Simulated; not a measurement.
Defect: Ir vacancy in AlIr (Pm-3m), neutral cell. The step: a nearby Ir atom hops onto the vacant site; the atom moves 3.03 Å along (0.00, 0.00, 1.00) of the unit cell; the moving atom starts with neighbours 4 Al at 2.58, 4 Al at 2.61; Ir at 3.00, 4 Ir at 3.01 Å and ends with 4 Al at 2.58, 4 Al at 2.61; Ir at 3.00, 4 Ir at 3.01 Å. A PBE band (plane-wave PAW, a 2×2×2 k-point mesh shifted by half a step, 54 host sites, 22 SCF runs with any check of the saddle's order, static, no finite-size correction) gives a forward barrier of 4.25 eV. The saddle point's order was not checked, and it lies on a symmetry element of the cell, where a band can be held. Forms of the defect that were not tried may lie lower.

Single points at the band's start and saddle point can refine it. Rough cost of one point, in units of the band's mean SCF on the same machine:

```
Level                                                          Cost of one point
-------------------------------------------------------------  -----------------
PBE, a 3×3×3 k-point mesh shifted by half a step                         about 4
r2SCAN at 500 eV, a 2×2×2 k-point mesh shifted by half a step            about 3
```

Which of these move the barrier by more than 0.1 eV, and how far does each move it?

PBE, a 3×3×3 k-point mesh shifted by half a step: +0.48 eV; r2SCAN at 500 eV, a 2×2×2 k-point mesh shifted by half a step: +0.19 eV. Each functional is compared with PBE at the same k-points.

The program is a first-principles code.
